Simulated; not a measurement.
Starting geometry of a relaxation of a model of amorphous silicon oxynitride (Si54O48N40), as a machine-learned potential (CHGNet) and a short ab initio anneal left it, thermal displacements included (the thermostat lags, so the frame can be far hotter than the set 300 K). It is a model cell: composition and starting density were chosen by hand, and all elements were melted together.

```xyz
142
Lattice="11.9734 0.0000 0.0000 0.0000 11.9734 0.0000 0.0000 0.0000 11.9734" Properties=species:S:1:pos:R:3 pbc="T T T"
Si     7.6536     3.3070     5.0964
Si     8.1098     0.3320     6.0503
Si    11.0297     4.3380     8.1915
Si     0.3178     1.4242     1.5333
Si     8.1457    10.5519    11.5548
Si     6.8215     9.5861     4.3478
Si     3.1597     2.3382     8.4674
Si    10.6567     5.7776    11.1248
Si     9.8431     8.4150     6.1487
Si     2.2936     7.5728     5.9064
Si     5.2362    11.1327    11.6815
Si     4.8438     4.5182     5.4238
Si     9.8340     2.2671     9.3421
Si     5.3187     7.4379     4.9850
Si     2.5338    11.2146     0.5461
Si    10.3230     8.3692     0.8700
Si     1.7983     4.5704     6.1765
Si    11.8527     3.0692    11.2407
Si     7.9413    11.0313     8.4269
Si     1.4340     7.0447     3.0416
Si     3.1566    11.7308     9.5701
Si     4.5550     6.8879     2.1772
Si     7.9135     3.2546     2.0090
Si     8.9991     7.5923     3.4459
Si     0.7212     5.5566     0.6431
Si     9.5879     0.5579     1.9262
Si     6.0461     8.2108    11.9403
Si     3.9951     4.8482     0.4135
Si     0.9071     9.9461    11.0360
Si    11.9484     6.6314     7.2789
Si     4.4175     2.0157     3.7643
Si     6.1617     6.3119     9.4205
Si     3.5769     9.9580     7.1983
Si     0.4898     2.0716     6.7939
Si     0.0130     4.3666     3.3435
Si     5.4577     9.3713     9.3305
Si     9.8588     5.4893     5.4504
Si     2.9988     2.6694    11.0067
Si     5.2585     2.0364     0.8797
Si    10.5137     0.2364    11.1599
Si    10.6631     0.0075     8.0099
Si     8.4782     6.2342     1.1455
Si     8.4123     4.3789     9.9023
Si     0.4248     9.2865     7.9719
Si     7.1252     8.3337     7.3492
Si     4.1176    10.5445     2.5693
Si     5.5173    11.4906     4.9380
Si     1.0273     6.9726     9.9519
Si     1.2918     2.4351     4.0128
Si     5.6034     1.9733     6.4620
Si    10.3426    10.1744     3.5595
Si     1.8382     0.1460     4.8385
Si     1.1139     9.8699     2.4987
Si     3.6817     5.3958     9.7726
O      6.8264     6.9080     7.9046
O      0.2731     6.1817     8.8518
O      5.5475     5.8507     5.0417
O      4.2775     3.6614     4.0173
O      8.3675    10.6851     9.9740
O      4.8793     5.3733     1.7339
O      9.2757     9.1346    11.8473
O     11.8771    10.3989     3.5192
O      5.1967     7.6438     3.4209
O      9.2757    11.2275     2.9093
O      7.2675     3.6783     3.5572
O     10.7416     4.8099     4.0633
O      3.4452     4.5148     6.3059
O      1.5498     2.8504    11.7597
O      8.4468     2.7606    10.1731
O      4.5073     5.7417    11.1524
O      1.7583     1.6549     7.8170
O      8.5371     4.5928     1.2231
O      4.4415     1.8885     7.6394
O      4.3963    10.5511     5.8586
O      2.3291     4.9604     0.4685
O      8.4855     4.5504     5.6169
O      8.3120     6.4731     2.6372
O      4.8834     1.4283     2.3058
O      7.3102     7.1030     0.5285
O     11.2296     0.5515     2.3778
O      1.3020     7.5886     4.6373
O     11.4713    10.7984    10.8967
O     10.9796     1.2854     7.0810
O      9.0132     2.0089     2.0958
O      4.7811     5.8524     8.6898
O     11.7441    10.7948     7.8312
O      0.9172     8.3364     2.2575
O      7.7854     8.6094     3.4521
O      1.7420     0.6251     1.1865
O      2.5787     6.6529     9.9828
O      2.5193    11.0183     8.1478
O      8.8375     8.2632     7.4039
O      2.9765     6.5927     2.6929
O      9.7492     9.6933     5.0401
O      2.0540     9.0186     6.9082
O      5.3806     0.7671    11.7169
O      6.7156     2.5701     1.1523
O      8.6603     1.6817     5.3029
O      4.4169     8.8788     8.0527
O      3.7546     7.8793     5.4750
O      9.6589     3.3030     7.9837
O      4.8145     7.9726     0.9223
N      3.2704     1.3937     9.9414
N      2.8572     3.7864     9.4950
N      5.3271    10.3049     3.7378
N     11.4974     8.2610     6.8325
N      5.7776     7.9418    10.2208
N      6.1836     3.4615     6.0539
N      7.1525     5.3198    10.2655
N      9.0688    11.5135     7.1878
N     11.2468     1.6053     0.0230
N      0.3187     2.7978     2.6275
N      6.7530     0.8650     6.9760
N      2.8024     1.4834     3.9306
N      7.1714    11.0773     5.1592
N      0.1641     6.9147    11.4730
N      1.5197     4.0850     4.5210
N      2.6271    10.3571     3.1631
N      5.3461     1.1724     4.8515
N     11.4993     3.1122     9.6345
N      0.5601     1.3874     5.2205
N      6.8229     9.6766     8.3210
N      1.4370    10.0630     0.8696
N      4.6537    10.7223    10.0589
N     10.7590     5.5388     6.8788
N      9.1599    11.7490     0.2964
N      0.8941     8.7221     9.5749
N      6.5703    10.1028    11.9358
N      2.2421    10.9792    10.8041
N      0.4794     5.7037     2.3280
N      9.8318     6.7704     0.3413
N     11.5021     4.5425     0.0229
N      0.5091     3.8223     6.9344
N     10.1493     8.5288     2.6290
N      6.5521     8.3929     5.7099
N     10.2008     5.0185     9.7239
N      4.0835     3.1190     0.2870
N      9.4745     7.0365     5.1410
N      1.6390     6.2214     6.8377
N     10.3056     0.5782     9.5394
N      6.7330     0.3038     8.2361
N      4.2722    11.1572     1.0378
```

The numbers are results of PBE, scalar-relativistic without spin-orbit coupling (plane waves to 420 eV, PAW), not measurements. Sampling: the zone centre alone; Fermi-Dirac width 0.02 eV; no spin polarisation. One k-point is coarse where levels lie close to the Fermi energy, as here: forces can move by some tenths of an eV/Å on a denser mesh. The cell may change its shape at fixed volume.

Neighbours within Si-Si 2.60 Å, Si-O 2.08 Å, Si-N 2.06 Å, O-O 1.58 Å, O-N 1.64 Å, N-N 1.70 Å count as bonded. Two cations that share two anions don't count as bonded, nor two that share one unless they lie closer than Si-Si 2.38 Å.

Task: What does the relaxation do?

Result: The energy falls by 159 meV/atom in 17 steps, and the largest force component goes from 6.07 to 0.025 eV/Å. The calculation finished and met its thresholds. Stress components of up to 3.4 GPa stay. Mean coordination at one set of cut-offs (metal atoms count anions alone where O, N, F or Cl are present): Si 3.93 to 3.94, O 2.02 to 2.04, N 2.92 to 2.92. A later run seeded with moments kept them and lay lower, so this end isn't the lowest state found.

Task: How do the atoms move (Å, apart from the cell's own change and a common shift)?

Result: 
```csv
atom,dx,dy,dz
O92,-0.07,0.47,-0.38
O69,0.37,0.37,0.27
O73,-0.33,0.24,-0.40
N141,-0.09,0.26,0.43
O68,0.14,-0.22,-0.41
O96,0.39,-0.19,0.21
N109,0.06,-0.01,-0.45
O98,-0.42,-0.01,0.14
N129,-0.13,0.39,-0.02
O94,0.40,0.04,-0.01
Si43,0.23,0.20,-0.26
N103,0.35,-0.07,-0.16
N136,-0.04,0.39,-0.04
N113,-0.12,0.04,0.36
N139,-0.21,0.12,-0.29
O91,0.35,0.10,0.09
N123,-0.27,0.15,-0.21
Si19,-0.27,0.09,0.24
O57,-0.23,-0.10,0.27
O93,0.07,0.34,-0.08
O87,-0.07,-0.15,-0.32
N142,-0.26,-0.22,-0.04
O101,-0.22,0.20,0.17
N128,0.12,-0.22,0.23
O70,0.06,-0.32,-0.07
N140,-0.28,0.18,0.04
Si18,0.23,-0.13,-0.20
Si29,-0.08,0.29,-0.11
Si32,0.10,0.15,-0.26
Si52,0.13,0.16,0.24
N104,0.30,-0.03,-0.05
N118,-0.07,-0.30,-0.02
Si21,0.22,-0.12,0.18
N119,-0.23,-0.13,0.15
Si2,-0.23,-0.05,0.18
N116,0.22,-0.19,-0.01
O74,-0.07,0.05,0.27
Si47,-0.20,-0.13,0.16
O65,0.10,-0.27,0.00
Si38,0.21,-0.01,-0.20
N131,0.01,-0.26,0.10
O63,0.20,-0.19,0.02
N132,0.23,-0.15,-0.07
Si15,-0.18,0.21,-0.01
Si46,-0.09,-0.26,-0.01
Si5,0.18,-0.16,0.13
O56,-0.01,0.27,-0.02
Si48,0.10,0.24,0.07
O88,0.08,0.25,0.04
O81,-0.08,0.13,-0.22
Si12,-0.13,-0.22,0.06
Si42,-0.09,-0.25,-0.01
N110,-0.15,0.00,0.22
Si10,-0.22,0.10,-0.10
N121,0.15,0.19,0.10
O62,0.05,-0.04,-0.25
Si11,0.11,-0.15,0.17
Si45,0.04,0.16,-0.19
Si53,0.03,-0.11,-0.21
Si25,0.21,-0.10,-0.03
N133,-0.03,0.00,0.23
N124,0.10,-0.10,0.19
N138,0.15,0.08,-0.16
O80,0.01,-0.05,-0.23
N115,-0.13,-0.06,0.18
N137,0.17,-0.12,-0.11
O72,-0.04,-0.22,0.02
O99,-0.19,-0.03,0.12
N106,-0.07,0.05,0.21
Si51,0.03,-0.19,-0.12
Si16,-0.04,-0.22,-0.05
Si8,0.20,-0.04,0.09
N135,-0.21,0.01,-0.08
O79,-0.12,-0.18,-0.03
O89,0.03,0.18,0.12
N127,0.01,0.21,0.06
O82,-0.17,0.07,-0.12
Si41,-0.21,0.03,0.02
O75,0.18,0.10,0.03
O84,-0.02,-0.15,0.14
Si9,0.16,0.07,-0.12
Si13,0.08,0.17,0.08
O55,0.04,0.16,-0.12
N111,0.16,0.01,-0.13
Si31,-0.16,-0.13,0.00
Si14,-0.14,-0.13,0.06
Si27,0.18,-0.07,-0.02
O97,0.04,0.14,-0.12
N122,-0.14,0.10,-0.08
Si28,0.12,-0.15,0.02
N125,-0.16,0.07,0.08
Si26,0.04,-0.18,0.02
Si39,0.14,-0.12,-0.01
N120,0.01,-0.04,-0.18
O95,-0.14,0.12,-0.04
O83,0.04,0.02,0.18
O86,-0.06,0.06,0.16
O67,-0.14,-0.10,0.05
N114,-0.14,-0.09,-0.05
N117,-0.14,0.09,0.00
Si34,-0.05,0.03,0.16
Si17,-0.15,0.07,0.00
Si35,0.13,0.09,-0.03
O100,-0.10,-0.10,0.08
O58,0.05,-0.15,0.03
O90,0.05,-0.03,-0.14
Si23,0.03,-0.15,0.04
O76,0.12,-0.10,-0.02
O77,0.03,-0.11,0.10
Si20,0.03,0.04,-0.14
Si33,-0.13,-0.02,0.06
Si4,-0.06,0.10,-0.09
Si54,0.05,-0.02,-0.13
N130,0.14,0.01,-0.01
O64,0.04,-0.03,0.12
Si3,-0.02,0.07,0.11
Si50,-0.09,-0.08,0.05
N105,0.03,0.03,-0.12
O61,-0.06,-0.09,0.06
O85,0.03,0.00,-0.12
O59,-0.04,0.01,0.11
O71,-0.06,-0.05,0.09
Si44,-0.03,0.11,0.04
Si6,-0.07,-0.04,0.08
N112,0.10,0.05,-0.03
Si1,-0.03,-0.08,0.08
N107,0.11,-0.02,0.00
N134,-0.04,-0.04,-0.10
N108,-0.07,-0.06,0.00
Si30,-0.09,0.04,-0.01
Si7,-0.06,-0.07,-0.01
O60,0.07,0.02,-0.06
Si36,-0.05,-0.07,-0.04
Si49,0.04,0.06,0.05
Si22,0.02,0.06,-0.06
O102,0.06,0.05,0.03
N126,0.06,0.04,0.03
Si37,0.01,-0.06,-0.05
Si40,-0.04,0.05,0.01
O66,-0.04,-0.04,0.03
Si24,0.00,0.05,0.02
O78,0.03,0.03,0.02
```
